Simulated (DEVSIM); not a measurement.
Device: Cr/ZrO2/SiO2/p-Si capacitor, at 300 K.

```tsv
layer (left to right)	material	thickness (nm)	Na (cm⁻³)
1	ZrO2	5.20	-
2	SiO2	0.930	-
3	Si	2600	5e16
```

Metal gate on the left, work function 4.5 eV. Fixed charge at the semiconductor interface 5.6e10 cm⁻² (in units of +e); no interface traps.

Constants are typed, rounded textbook-type inputs, not results; the design itself was drawn at random and stands for no fabricated device. Values at 300 K.

```csv
parameter,ZrO2,SiO2,Si
gap (eV),5.7,9,1.124
affinity (eV),2.6,0.9,4.05
permittivity,25,3.9,11.7
Nc (cm⁻³),-,-,2.86e19
Nv (cm⁻³),-,-,3.1e19
```

Model (solved in DEVSIM): 1D Poisson equation in equilibrium, Boltzmann statistics, complete ionisation; no quantum confinement or tunnelling. Metal contacts follow the ideal Schottky-Mott rule: no Fermi-level pinning, no interface dipoles.

### Question
Give the band bending (positive: bands bend down) and minority sheet density.

### Answer

```
Vg (V)  ψs (V)  minority carriers (cm⁻²)
------  ------  ------------------------
-0.9    -0.159                     < 1e8
-0.6    -0.060                     < 1e8
-0.3     0.186                     < 1e8
0        0.469                     < 1e8
0.3      0.757                     3.0e9
0.6      0.936                    1.4e12
```
